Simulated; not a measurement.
## Step by step: energy of one form of SiC over another

This concerns the energy of one form of SiC over another. The value is E(A) − E(B), in meV per atom.

A: SiC (rock salt, Fm-3m), 2 atoms in the cell; this is a structure built by hand that this text hasn't matched to a measured one.
```yaml
crystal:
  lattice:
    - [0.00000, 2.02753, 2.02753]
    - [2.02753, 0.00000, 2.02753]
    - [2.02753, 2.02753, 0.00000]
  atoms:
    - { symbol: Si, position: [0.00000, 0.00000, 0.00000] }
    - { symbol: C, position: [0.50000, 0.50000, 0.50000] }
```

B: SiC (2H, wurtzite, P6₃mc), 4 atoms in the cell. Conventional cell: a = 3.092 Å, b = 3.092 Å, c = 5.074 Å, α = 90.00°, β = 90.00°, γ = 120.00°.

Method: PAW, neutral cells at 0 K with nuclei at rest, on structures from PBE. The program runs with its default PAW set. Other levels take these structures. The lattices are those relaxed with PBE, so at other levels the solids can be strained. A dispersion term (D3(BJ), or D4 for r2SCAN) was computed beside these levels and is taken off wherever the name lacks it. No phonons were computed, so the higher form may be unstable once its symmetry is let go.

Total energies of the cells in eV, at zero smearing width. They compare only within one column; the weights balance every element.

```json
[
 {"cell": "A: SiC (rock salt)", "atoms": "2", "weight": "+2", "r2SCAN": "-889.68086"},
 {"cell": "B: SiC (2H, wurtzite)", "atoms": "4", "weight": "−1", "r2SCAN": "-1782.64445"}
]
```

r2SCAN: 2 × (-889.68086) − (-1782.64445) = 3.283 eV; dividing by 4 atoms gives 821 meV/atom.

What follows from the r2SCAN value: Against the thermal energy at 300 K, k_BT = 25.9 meV, the difference of 820.7 meV per atom is 32 k_BT. To turn the order at 1000 K, where k_BT = 86.2 meV, the higher one would need 9.5 k_B per atom more entropy.
